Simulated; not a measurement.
System: ZrCl4 (P2/c, No. 13). Method: r²SCAN (PAW).

Settings: plane-wave cutoff 500 eV, 8×6×8 k mesh (along the axes of the cell as run), Fermi–Dirac smearing 0.05 eV, scalar-relativistic PAW data made under PBE.

Cell (relaxed at this level):

```cif
data_Cl8Zr2
_chemical_formula_sum 'Zr2 Cl8'
_space_group_name_H-M_alt 'P2/c'
_space_group_IT_number 13
_space_group_name_Hall '-P 2yc'
_cell_length_a 6.50733
_cell_length_b 7.60549
_cell_length_c 6.28599
_cell_angle_alpha 90.000
_cell_angle_beta 108.521
_cell_angle_gamma 90.000
loop_
_space_group_symop_operation_xyz
  'x, y, z'
  '-x, -y, -z'
  '-x, y, -z+1/2'
  'x, -y, z+1/2'
loop_
_atom_site_label
_atom_site_type_symbol
_atom_site_symmetry_multiplicity
_atom_site_Wyckoff_symbol
_atom_site_fract_x
_atom_site_fract_y
_atom_site_fract_z
_atom_site_occupancy
Zr1 Zr 2 e 0.00000 0.16202 0.25000 1
Cl1 Cl 4 g 0.24998 0.35760 0.47612 1
Cl2 Cl 4 g 0.22196 0.10511 0.99643 1
```

Q: Estimate the band gap that the calculation returns.

A: 
- band gap = 4.06 eV (on the SCF k mesh)

Note: the volume lies 6 % above that of the published cell; the cell has widely spaced layers and the level no dispersion term, so their spacing and the moduli can rest on weak binding.

Spin–orbit coupling is not included.

Static lattice: no zero-point or thermal effects.

Computing time: around 9 core-minutes (rough).
